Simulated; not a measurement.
**K2SnCl6, response to strain**

Take K2SnCl6 (space group Fm-3m, No. 225) as the base.

```
CELL_PARAMETERS angstrom
      0.00000     4.98038     4.98038
      4.98038     0.00000     4.98038
      4.98038     4.98038     0.00000
ATOMIC_POSITIONS crystal
  K  0.75000 0.75000 0.75000
  K  0.25000 0.25000 0.25000
  Sn 0.00000 0.00000 0.00000
  Cl 0.75498 0.75498 0.24502
  Cl 0.24502 0.24502 0.75498
  Cl 0.24502 0.75498 0.75498
  Cl 0.75498 0.24502 0.24502
  Cl 0.75498 0.24502 0.75498
  Cl 0.24502 0.75498 0.24502
```

Cartesian axes are those of the cell as printed.

Strains are applied to the cell and any free atomic positions relax; under biaxial strain the out-of-plane vector relaxes too.

Calculations: PBEsol, without spin-orbit coupling, earlier PAW set.

Notes on the quantities. pressure: mean of the normal stresses, compression positive; energy relative to the base: free energy F.

| case | pressure | electron mass | energy relative to the base | volume per atom |
|---|---|---|---|---|
| base | 0.00 GPa | 0.44 mₑ (at Γ) | 0 meV/atom | 27.45 Å³ |
| biaxial strain +0.71 %, plane normal [001], relaxed out of plane | -0.09 GPa | 0.45 mₑ (at Γ) | +0.2 meV/atom | 27.64 Å³ |
| biaxial strain −1.12 %, plane normal [111], relaxed out of plane | (withheld) | 0.43 mₑ (at Γ) | +0.7 meV/atom | 27.03 Å³ |
| uniaxial strain ε_xx = +2.62 % | -0.33 GPa | (withheld) | +1.2 meV/atom | 28.17 Å³ |
| uniaxial strain ε_zz = −5.26 % | 0.97 GPa | 0.39 mₑ along z, 0.41 mₑ across (at Γ) | (withheld) | 26.01 Å³ |
| tensor shear ε_xz = +3.11 % | 0.11 GPa | – | +3.1 meV/atom | 27.43 Å³ |

Q: Some entries are withheld; estimate them.

A: 
- biaxial strain −1.12 %, plane normal [111], relaxed out of plane, pressure: 0.25 GPa
- uniaxial strain ε_xx = +2.62 %, electron mass: 0.46 mₑ (at Γ)
- uniaxial strain ε_zz = −5.26 %, energy relative to the base: +5.7 meV/atom

The levels and masses belong to the bands next to the band gap. Effective masses come from finite differences of ±0.01 Å⁻¹. No phonon test of stability was made.
